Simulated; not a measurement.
Starting structure for O2 on the (0001) surface of wurtzite GaN (2x2 with 3 H on 4 top atoms; a constructed slab, bottom: 3 H on 4 bottom sites), one in a cell of 36 Å², started at the site 'top H'.

Host crystal: wurtzite GaN, with a band gap (PBE, scalar-relativistic without spin-orbit coupling).

```xyz
48
Lattice="6.4370 0.0000 0.0000 -3.2185 5.5746 0.0000 0.0000 0.0000 33.0000" Properties=species:S:1:pos:R:3 pbc="T T T"
N      1.6121     0.9274    10.7319
N      4.8248     0.9274    10.7315
N      0.0000     3.7197    10.7315
N      3.2184     3.7164    10.6575
Ga    -0.0001     1.8583    11.3569
Ga     3.2186     1.9411    11.3198
Ga    -1.6810     4.6039    11.3198
Ga     1.6809     4.6041    11.3201
N      0.0000     1.8582    13.3003
N      3.2185     1.8582    13.3003
N     -1.6092     4.6455    13.3003
N      1.6092     4.6455    13.3003
Ga     1.6092     0.9291    13.9466
Ga     4.8277     0.9291    13.9466
Ga     0.0000     3.7164    13.9466
Ga     3.2185     3.7164    13.9466
N      1.6071     0.9303    15.9103
N      4.8298     0.9281    15.9158
N      0.0018     3.7151    15.9158
N      3.2166     3.7175    15.9177
Ga     0.0022     1.8569    16.5711
Ga     3.2163     1.8573    16.5655
Ga    -1.6096     4.6478    16.5655
Ga     1.6095     4.6453    16.5782
N      0.0044     1.8557    18.5322
N      3.2140     1.8552    18.5289
N     -1.6089     4.6508    18.5289
N      1.6088     4.6457    18.5627
Ga     1.6097     0.9288    19.2310
Ga     4.8272     0.9582    19.1848
Ga    -0.0255     3.7023    19.1848
Ga     3.2438     3.7017    19.1831
N      1.6095     0.9289    21.1650
N      4.8277     0.9530    21.1682
N     -0.0208     3.7044    21.1682
N      3.2395     3.7042    21.1669
Ga     0.0237     1.8445    21.9307
Ga     3.1950     1.8447    21.9308
Ga    -1.6093     4.6725    21.9308
Ga     1.6095     4.6453    21.4380
H      1.5967     0.9364     9.7060
H      4.8403     0.9363     9.7056
H      0.0000     3.7019     9.7056
H     -0.0053     1.8613    23.4909
H      3.2239     1.8625    23.4909
H     -1.6103     4.6386    23.4909
O     -0.0053     1.8613    25.3709
O      0.7447     1.8613    26.3709
```

All values below come from PBE with D3(BJ) dispersion (plane waves to 420 eV, PAW).

Set-up: 48 atoms, 13.8 Å thick at the start with caps and adatoms under the adsorbate (thin: gaps and levels are the slab's own); mesh 4x4x1; 0.01 eV smearing; dipole correction on; 23 atoms held, the rest relaxed; no symmetry held; spin-polarised from one start with parallel moments (other orders not tried), no spin-orbit, no U. Held atoms (counted from 1): 1, 2, 3, 4, 5, 6, 7, 8, 9, 10, 11, 12, 13, 14, 15, 16, 17, 18, 19, 20, 41, 42, 43.

Q: Which atoms move most when this structure relaxes, how far, and what energy is gained?

A: the energy falls by 0.24 eV. The run ends with a moment of 2.0 μB a cell. At the end no host atom lies within bonding distance. In D3-corrected PBE it is, or lies within 0.03 eV of, the lowest of the starts that converged. Moves over a fifth of the largest (Å, atoms counted from 1):

```csv
atom,Δx,Δy,Δz
O47,0.09,-0.34,0.89
O48,0.53,-0.12,-0.16
```

Path of the relaxation:

```csv
step,E − E_final (eV)
1,0.239
3,0.081
6,0.008
9,0.006
11,0.005
14,0.004
17,0.002
19,0.000
```
